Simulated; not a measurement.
An input (Kohn–Sham DFT with the r2SCAN functional, run with PAW and 500 eV plane waves, spin-orbit coupling left out):

Input:
```yaml
crystal:
  lattice:
    - [3.8522208955, 0, 0]
    - [0, 3.8522208955, 0]
    - [0, 0, 3.8522208955]
  atoms:
    - { symbol: Ca, position: [0, 0, 0] }
    - { symbol: Ti, position: [0.5, 0.5, 0.5] }
    - { symbol: O, position: [0, 0.5, 0.5] }
    - { symbol: O, position: [0.5, 0.5, 0] }
    - { symbol: O, position: [0.5, 0, 0.5] }
basis: { ecutwfc: 500, ecutrho_ratio: 4, xc_grid: 4, fft_grid_basis: typed }
kpoints: { mp_grid: { grid: [9, 9, 9] } }
hamiltonian:
  xc: r2scan
  dispersion: none
  pseudopotentials: { kind: paw }
scf: { occupations: { method: fermi_dirac, width: 0.05 }, convergence: { dr2_threshold: 0.0000000005 } }
output: { forces: true, stress: true }
```

**Question.** Which symmetry and how many k-points will the program report, and about how many plane waves at Γ?

**Answer.** Space group Pm-3m (ITA 221) with 48 operations, k-points 35 of 729, and 1419 plane waves at Γ.

Whether these cells are dynamically stable was not tested. The final runs are not spin-polarised. The cell is CaTiO3 in the cubic perovskite structure (space group Pm-3m, No. 221; a model cell). Many cubic perovskites are stable only at high temperature; tilts and polar distortions were not tested.
